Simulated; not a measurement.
The structure below was relaxed with r2SCAN (PAW; 500 eV plane waves; no spin-orbit coupling), earlier PAW set.

Space group P6/mmm (No. 191); a = b = 3.972 Å, c = 3.230 Å, α = β = 90.00°, γ = 120.00°

```json
[
 {"atom": "Ti", "site": "1a", "symmetry": "6/mmm", "x": "0.0000", "y": "0.0000", "z": "0.0000"},
 {"atom": "Si", "site": "2d", "symmetry": "-6m2", "x": "0.3333", "y": "0.6667", "z": "0.5000"}
]
```

Write out a cell with all atoms.


```cif
data_Si2Ti
_chemical_formula_sum 'Ti1 Si2'
_space_group_name_H-M_alt 'P 1'
_space_group_IT_number 1
_cell_length_a 3.97207
_cell_length_b 3.97207
_cell_length_c 3.23024
_cell_angle_alpha 90.000
_cell_angle_beta 90.000
_cell_angle_gamma 120.000
loop_
_space_group_symop_operation_xyz
  'x, y, z'
loop_
_atom_site_label
_atom_site_type_symbol
_atom_site_fract_x
_atom_site_fract_y
_atom_site_fract_z
_atom_site_occupancy
Ti1 Ti 0.00000 0.00000 0.00000 1
Si1 Si 0.33333 0.66667 0.50000 1
Si2 Si 0.66667 0.33333 0.50000 1
```
This is the conventional cell.

Stability against distortions was not tested. All final runs are without spin polarisation. The cell was made from TiB2 by this change: B → Si; the result is a hypothetical phase, not in the database extracts checked. On relaxing, the TiSi2 cell changed shape markedly (from an enlarged starting cell with a = 3.582 Å and c = 3.818 Å, a grew and c shrank; TiB2 itself has a = 3.025 Å and c = 3.224 Å) but kept the space group P6/mmm and the parent's atomic sites. TiSi2 has a high density of states at the Fermi level and may be magnetic at this level.
